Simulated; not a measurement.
# AlN: response to strain

The reference is AlN in the zinc blende structure (space group F-43m, No. 216).

```
AlN
1.0
    0.00000     2.20159     2.20159
    2.20159     0.00000     2.20159
    2.20159     2.20159     0.00000
Al N
1 1
Direct
  0.00000   0.00000   0.00000
  0.25000   0.25000   0.25000
```

Cartesian axes are those of the cell as printed.

Strains are applied to the cell and any free atomic positions relax.

The values are results of DFT with PBE, PAW potentials and a 420 eV plane-wave cutoff, spin-orbit coupling left out, not measurements.

Candidates:
(a) tensor shear ε_xy = +0.57 %
(b) tensor shear ε_xy = +1.43 %
(c) tensor shear ε_xy = +1.14 %

Notes on the quantities. energy relative to the base: free energy F.

**Question.** Order them by energy relative to the base, lowest first.

**Answer.** (a) tensor shear ε_xy = +0.57 % (+0.8 meV/atom), (c) tensor shear ε_xy = +1.14 % (+3.1 meV/atom), (b) tensor shear ε_xy = +1.43 % (+4.8 meV/atom)

No phonon test of stability was made. This is not the structure that AlN has at room temperature and ambient pressure.
